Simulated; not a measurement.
**Pt, response to strain**

Base system: Pt in the fcc (Cu type) structure (space group Fm-3m, No. 225; a = 3.972 Å; relaxed with 0.1 eV smearing). Axes: x, y, z lie along the cube axes.

Strains are applied to the cell and any free atomic positions relax; under biaxial strain the out-of-plane vector relaxes too.

The values are results of PBE/PAW, without spin-orbit coupling, not measurements.

Notes on the quantities. energy relative to the base: free energy F; in-plane stress: mean in-plane stress (compression positive).

| case | energy relative to the base | out-of-plane strain | in-plane stress |
|---|---|---|---|
| base | 0 meV/atom | – | – |
| biaxial strain −2.50 %, plane normal [111], relaxed out of plane | +22 meV/atom | +3.04 % | ? |
| biaxial strain −2.08 %, plane normal [111], relaxed out of plane | +15 meV/atom | +2.51 % | +7.5 GPa |
| biaxial strain −1.67 %, plane normal [111], relaxed out of plane | +9.2 meV/atom | +2.01 % | +5.9 GPa |
| biaxial strain −1.25 %, plane normal [111], relaxed out of plane | +5.0 meV/atom | +1.49 % | ? |
| biaxial strain −0.42 %, plane normal [111], relaxed out of plane | +0.5 meV/atom | +0.49 % | +1.3 GPa |
| biaxial strain +0.42 %, plane normal [111], relaxed out of plane | +0.5 meV/atom | -0.48 % | -1.3 GPa |
| biaxial strain +1.25 %, plane normal [111], relaxed out of plane | +4.5 meV/atom | -1.40 % | -3.6 GPa |
| biaxial strain +2.08 %, plane normal [111], relaxed out of plane | +12 meV/atom | -2.27 % | -5.7 GPa |
| biaxial strain +2.50 %, plane normal [111], relaxed out of plane | +17 meV/atom | ? | -6.7 GPa |

Complete the table.


- biaxial strain −2.50 %, plane normal [111], relaxed out of plane, in-plane stress: +9.4 GPa
- biaxial strain −1.25 %, plane normal [111], relaxed out of plane, in-plane stress: +4.2 GPa
- biaxial strain +2.50 %, plane normal [111], relaxed out of plane, out-of-plane strain: -2.70 %

Stability against distortions was not tested. The final runs are not spin-polarised. Pt lies near a magnetic instability that expansion can trigger; it was not tested.
